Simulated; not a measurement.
Consider the energy of the reaction as written. Reaction: 2 S (Fddd) + Hf (hcp) → cell A. A negative value means that the right-hand side lies lower.

Cell A: a layer of HfS2 (CdI2 type, P-3m1), 3 atoms, hexagonal cell of 3.61 Å (11.3 Å²), symmetry P-3m1 within 0.02 Å, 2.9 Å thick under 16 Å of vacuum, in-plane vectors held at the crystal's; planes from bottom to top: S | Hf | S; all atoms within 0.5 Å of the crystal's sites, in a cell too small to show a reconstruction; spin state with PBE: run without spin, k-point mesh 9×9×1.
```yaml
crystal:
  lattice:
    - [3.60587, 0.00000, 0.00000]
    - [-1.80294, 3.12278, 0.00000]
    - [0.00000, 0.00000, 18.72423]
  atoms:
    - { symbol: S, position: [0.66667, 0.33333, 0.42200] }
    - { symbol: Hf, position: [0.00000, 0.00000, 0.50000] }
    - { symbol: S, position: [0.33333, 0.66667, 0.57800] }
```

Reference: S (Fddd), 32 atoms in the cell, k-point mesh 4×4×4 on the run's own vectors. Conventional cell: a = 10.3211 Å, b = 12.6924 Å, c = 24.3750 Å, α = β = γ = 90.00°.

Reference: Hf (hcp, P6₃/mmc), 2 atoms in the cell, k-point mesh 24×24×12 on the run's own vectors. Conventional cell: a = b = 3.1697 Å, c = 5.0229 Å, α = β = 90.00°, γ = 120.00°.

Computed with an electronic-structure code (plane waves, PAW), the program's default PAW set, cutoff 420 eV. The structures are at rest with PBE+D3(BJ), within the held lattices; other levels are single points on them. HSE06 runs on coarser k-point meshes, mended by the PBE difference between the two meshes. Some cells are metallic or hold partly filled levels, where a hybrid on a coarse mesh is less sure. Neutral cells; Fermi-Dirac smearing of at most 0.10 eV in the solids, energies taken to zero width. The lattices are those relaxed with PBE+D3(BJ), so at other levels the solids can be strained, which adds to the spread. Larger cells are relaxed from a start prepared with the learned potential CHGNet, on a coarser mesh till forces fall under 0.03 eV/Å, which some starts already meet. A dispersion term (D3(BJ), or D4 for r2SCAN) was computed beside these levels and is taken off wherever the name lacks it. The PAW files were made for PBE and serve at the other functionals too. Space groups of crystals are read within 0.01 Å. Static lattices, no vibrational contributions. The structures are the rest points that the relaxations reached, not proven lowest. Spin-orbit coupling is left out.

Question: What value does PBE+D3(BJ) give?

Answer: -4.56 eV, for 2 S (Fddd) + Hf (hcp) → cell A.

Question: List the value at the remaining levels and say how far they part.

Answer: 
| Method | value (eV) | less PBE+D3(BJ) |
|---|---|---|
| PBE | -4.79 | -0.23 |
| HSE06 | -5.35 | -0.79 |

The levels shown span 0.79 eV, from HSE06 (-5.35) to PBE+D3(BJ) (-4.56).

The program is a quantum-chemistry and plane-wave code.
